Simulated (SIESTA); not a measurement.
**SIESTA run on Y₂CN₂O₂ (P-3m1, 7 atoms in the cell): self-consistent single point**

Computed with GGA PBEsol, numerical atomic orbitals DZP, PseudoDojo PBEsol standard norm-conserving potentials (rewritten from UPF to PSML) run with SIESTA.

Input:

```
# files in the folder: Y.psml C.psml N.psml O.psml (PseudoDojo PBEsol standard)
SystemName  Y2C(NO)2
SystemLabel y2c(no)2

NumberOfAtoms                7
NumberOfSpecies              4
%block ChemicalSpeciesLabel
  1 39 Y
  2 6 C
  3 7 N
  4 8 O
%endblock ChemicalSpeciesLabel
LatticeConstant              3.669398 Ang
%block LatticeVectors
     1.000000000    0.000000000    0.000000000
    -0.500000000    0.866025435    0.000000000
     0.000000000    0.000000000    2.208402850
%endblock LatticeVectors
AtomicCoordinatesFormat      Fractional
%block AtomicCoordinatesAndAtomicSpecies
     0.333333000    0.666667000    0.677520000  1
     0.666667000    0.333333000    0.322480000  1
     0.000000000    0.000000000    0.000000000  2
     0.000000000    0.000000000    0.150150000  3
     0.000000000    0.000000000    0.849850000  3
     0.333333000    0.666667000    0.396660000  4
     0.666667000    0.333333000    0.603340000  4
%endblock AtomicCoordinatesAndAtomicSpecies

XC.functional                GGA
XC.authors                   PBEsol
PAO.BasisSize                DZP
PAO.EnergyShift              0.01 Ry
MeshCutoff                   350 Ry
%block kgrid.MonkhorstPack
    7   0   0  0.0
    0   7   0  0.0
    0   0   3  0.0
%endblock kgrid.MonkhorstPack
OccupationFunction           FD
ElectronicTemperature        10 K

MaxSCFIterations             150
SCF.Mixer.Method             Pulay
SCF.Mixer.Weight             0.1
SCF.Mixer.History            6
SCF.DM.Tolerance             1.0E-04
Diag.ParallelOverK           true
WriteForces                  true
Charge.Mulliken              end
```

The program printed (abridged):

```
reinit: Reading from file input.fdf

reinit: System Name: Y2C(NO)2
reinit: System Label: y2c(no)2

coor:   Atomic-coordinates input format  =     Fractional

siesta: Atomic coordinates (Bohr) and species
siesta:     -0.00000   4.00344  10.37514  1        1
siesta:      3.46708   2.00172   4.93827  1        2
siesta:      0.00000   0.00000   0.00000  2        3
siesta:      0.00000   0.00000   2.29931  3        4
siesta:      0.00000   0.00000  13.01410  3        5
siesta:     -0.00000   4.00344   6.07422  4        6
siesta:      3.46708   2.00172   9.23919  4        7

siesta: System type = bulk

initatomlists: Number of atoms, orbitals, and projectors:      7   103    86

siesta: ******************** Simulation parameters ****************************
redata: Spin configuration                          = none
redata: Time-Reversal Symmetry                      = T
redata: Number of Atomic Species                    =        4
redata: Mesh Cutoff                                 =   350.0000 Ry
redata: Net charge of the system                    =     0.0000 |e|
redata: Min. number of SCF Iter                     =        0
redata: Max. number of SCF Iter                     =      150
redata: SCF convergence failure will abort job
redata: SCF mix quantity                            = Hamiltonian
redata: Mix DM or H after convergence               =   F
redata: Recompute H after scf cycle                 =   F
redata: Mix DM in first SCF step                    =   T
redata: No kicks to SCF
redata: DM Mixing Weight for Kicks                  =     0.5000
redata: Require Harris convergence for SCF          =   F
redata: Harris energy tolerance for SCF             =     0.000100 eV
redata: Require DM convergence for SCF              =   T
redata: DM tolerance for SCF                        =     0.000100
redata: Require EDM convergence for SCF             =   F
   [... lines left out ...]
diag: Parallel distribution                         =     1 x     1
diag: Used triangular part                          = Lower
diag: Absolute tolerance                            =  0.100E-15
diag: Orthogonalization factor                      =  0.100E-05
diag: Memory factor                                 =  1.0000

superc: Internal auxiliary supercell:     7 x     7 x     3  =     147
superc: Number of atoms, orbitals, and projectors:   1029  15141  12642

                        Single-point calculation

superc: Internal auxiliary supercell:     7 x     7 x     3  =     147
superc: Number of atoms, orbitals, and projectors:   1029  15141  12642

outcell: Unit cell vectors (Ang):
        3.669398    0.000000    0.000000
       -1.834699    3.177792    0.000000
        0.000000    0.000000    8.103509

outcell: Cell vector modules (Ang)   :    3.669398    3.669398    8.103509
outcell: Cell angles (23,13,12) (deg):     90.0000     90.0000    120.0000
outcell: Cell volume (Ang**3)        :     94.4916
new_DM -- step:     1
Initializing Density Matrix...

Attempting to read DM from file... Failed...
DM filled with atomic data:

InitMesh: MESH = 36 x 36 x 96 = 124416
InitMesh: Mesh cutoff (required, used) =   350.000   354.696 Ry

stepf: Fermi-Dirac step function
        iscf     Eharris(eV)        E_KS(eV)     FreeEng(eV)     dDmax    Ef(eV) dHmax(eV)
   scf:    1    -3829.612905    -3843.525254    -3843.525254  1.790438 -3.260389 10.933237
   scf:    2    -3850.381690    -3847.178555    -3847.178555  0.052328 -3.507895  7.372889
   scf:    3    -3851.851854    -3850.693723    -3850.693723  0.094010 -4.115797  1.899179
   scf:    4    -3850.108430    -3850.551190    -3850.551190  0.035543 -4.287399  2.493449
   scf:    5    -3850.898792    -3850.821800    -3850.821800  0.022700 -4.402322  0.240747
   scf:    6    -3850.828215    -3850.827884    -3850.827884  0.038830 -4.491038  0.288262
   scf:    7    -3850.813783    -3850.826352    -3850.826352  0.007408 -4.537604  0.327679
   scf:    8    -3850.832188    -3850.831187    -3850.831187  0.004043 -4.509442  0.031795
   scf:    9    -3850.831171    -3850.831197    -3850.831197  0.000489 -4.510675  0.015038
   scf:   10    -3850.831225    -3850.831215    -3850.831215  0.000536 -4.503446  0.001803
   scf:   11    -3850.831215    -3850.831215    -3850.831215  0.000024 -4.503488  0.000635
SCF Convergence by DM+H criterion
max |DM_out - DM_in|         :     0.0000244891
max |H_out - H_in|      (eV) :     0.0006347842
SCF cycle converged after 11 iterations

Using DM_out to compute the final energy and forces

siesta: E_KS(eV) =            -3850.8312

siesta: E_KS - E_eggbox =     -3850.8312

siesta: Atomic forces (eV/Ang):
     1   -0.000069    0.000040    0.279423
     2    0.000069   -0.000040   -0.279423
     3   -0.000000    0.000000    0.000000
     4    0.000005   -0.000003    3.306774
     5   -0.000005    0.000003   -3.306775
     6   -0.000135    0.000078    0.150634
     7    0.000135   -0.000078   -0.150634
   Tot    0.000000    0.000000   -0.000000
   Max    3.306775
   Res    1.025184    sqrt( Sum f_i^2 / 3N )
   Max    3.306775    constrained

Stress tensor Voigt[x,y,z,yz,xz,xy] (kbar):      -12.48      -12.46     -130.13        0.00       -0.00        0.01
(Free)E + p*V (eV/cell)    -3847.7827
Target enthalpy (eV/cell)    -3850.8312

siesta: Program's energy decomposition (eV):
siesta: Ebs     =      -937.892173
siesta: Eions   =      5928.019828
siesta: Ena     =      1186.470359
siesta: Ekin    =      1730.478242
siesta: Enl     =        27.060047
siesta: Eso     =         0.000000
siesta: Edftu   =         0.000000
siesta: DEna    =        11.947239
siesta: DUscf   =         2.563895
siesta: DUext   =         0.000000
siesta: Ex      =      -810.000101
siesta: Ec      =       -71.331068
siesta: Exc     =      -881.331169
siesta: Eharris =     -3850.831215
siesta: Etot    =     -3850.831215
siesta: FreeEng =     -3850.831215

siesta: Atomic forces (eV/Ang):
siesta:      1   -0.000069    0.000040    0.279423
siesta:      2    0.000069   -0.000040   -0.279423
siesta:      3   -0.000000    0.000000    0.000000
siesta:      4    0.000005   -0.000003    3.306774
siesta:      5   -0.000005    0.000003   -3.306775
siesta:      6   -0.000135    0.000078    0.150634
siesta:      7    0.000135   -0.000078   -0.150634
siesta: ----------------------------------------
siesta:    Tot    0.000000    0.000000   -0.000000

siesta: Stress tensor (static) (eV/Ang**3):
   [... lines left out ...]
siesta: Cell volume =         94.491644 Ang**3
siesta:          51.69009061        154.54006728  kBar
   [... lines left out ...]
               3Pdxy   3Pdyz   3Pdz2   3Pdxz   3Pdx2-y2
   3  4.278   0.824   0.299   0.436   1.434   0.436   0.384  -0.258   0.384
              0.001   0.151   0.035   0.151   0.001

Species: N
Atom  Qatom  Qorb
               2s      2s      2py     2pz     2px     2py     2pz     2px
               3Pdxy   3Pdyz   3Pdz2   3Pdxz   3Pdx2-y2
   4  5.111   1.051   0.297   1.104   0.644   1.104   0.174   0.501   0.174
              0.004   0.021   0.010   0.021   0.004
   5  5.111   1.051   0.297   1.104   0.644   1.104   0.174   0.501   0.174
              0.004   0.021   0.010   0.021   0.004

Species: O
Atom  Qatom  Qorb
               2s      2s      2py     2pz     2px     2py     2pz     2px
               3Pdxy   3Pdyz   3Pdz2   3Pdxz   3Pdx2-y2
   6  6.653   1.744   0.008   1.779   1.827   1.779  -0.162  -0.185  -0.162
              0.005   0.005   0.005   0.005   0.005
   7  6.653   1.744   0.008   1.779   1.827   1.779  -0.162  -0.185  -0.162
              0.005   0.005   0.005   0.005   0.005

mulliken: Qtot =       48.000

Mulliken Atomic Populations:
Atom #   charge [q] valence [e]  Species
     1     0.903375   10.096625  Y
     2     0.903375   10.096625  Y
     3    -0.278379    4.278379  C
     4    -0.110887    5.110887  N
     5    -0.110887    5.110887  N
     6    -0.653299    6.653299  O
     7    -0.653299    6.653299  O
 Total     0.000000
```

The run converged in 11 iterations.

The starting cell comes from a database of computed structures (which also holds hypothetical and non-ambient phases and stackings), without a prior relaxation at this level. Its lattice was rescaled by a random factor within 2.5 % of one. Values carry the incompleteness of an atom-centred basis. With a pressure of about 5 GPa the cell is away from its equilibrium volume at this level. Forces in this geometry exceed 1 eV/Å.

Cost on one core of a shared machine: roughly 40 s.
